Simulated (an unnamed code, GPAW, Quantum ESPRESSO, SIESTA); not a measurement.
AuZn (P1, 2 atoms in the cell) computed with different codes at matched settings

Self-consistent single point, at a second geometry (lattice scaled by 0.98). First geometry:

```
AuZn
1.0
    3.15000     0.00000     0.00000
    0.00000     3.15000     0.00000
    0.00000     0.00000     3.15000
Zn Au
1 1
Direct
  0.48681   0.49682   0.49617
  0.01319   0.00318   0.00383
```

Shared settings, as the unnamed code writes them: kpoints.mp_grid.grid = 8 8 8; scf.occupations.method = gaussian; scf.occupations.width = 0.0147 Ry. Potentials and cutoffs stand in the table.

| code | model | ΔF from the first geometry (meV/atom) | pressure (GPa) | largest force (eV/Å) | cutoff |
|---|---|---|---|---|---|
| Quantum ESPRESSO | PBE, PSlibrary ultrasoft (PBE) pseudopotentials | 57.9 | 14.45 | 0.472 | 50 Ry |
| unnamed code | PBE, default PAW files | 56.1 | 15.02 | 0.462 | 30.9 Ry |
| GPAW | PBE, GPAW PAW datasets PBE (gpaw-data 1.0.1) | 59.4 | 15.79 | 0.486 | 850 eV |
| SIESTA | GGA PBE, numerical atomic orbitals DZP, PseudoDojo PBE standard norm-conserving potentials (rewritten from UPF to PSML) | 20.5 | 9.65 | 0.579 | grid 400 Ry |

For Quantum ESPRESSO (by 1.0 GPa) the energy change implies a higher mean pressure, against the two pressures, than for the other programs: a sign of finite-basis (Pulay) stress.

On the unnamed code's run: spin-orbit coupling is off.

The spread over the programs that give each value: ΔF from the first geometry within 38.9 meV/atom; pressure within 6.14 GPa; largest force within 0.117 eV/Å.

SIESTA uses small atom-centred bases, whose incompleteness enters pressures, forces and empty levels differently from a plane-wave cutoff. The unnamed code's pressure is given at a fixed set of plane waves, as the other plane-wave codes print theirs; with its correction for the finite basis it is 15.14 GPa. In the pressure, SIESTA (by 5.36) lies more than 1 GPa from the median of the plane-wave programs. In the force vectors, SIESTA (by 0.107) lies more than 0.08 eV/Å from the median of the plane-wave programs.

The starting cell has typed, rounded lattice constants, without a prior relaxation at this level. Its atoms were displaced at random from the sites of space group no. 221. For this run, on top of that: lattice scaled by 0.98.

Left out of this page: CP2K (unsound by tests on forces, stress, charge or solver warnings); Elk (stopped by limits of time or memory).

Keys are those of the unnamed code.
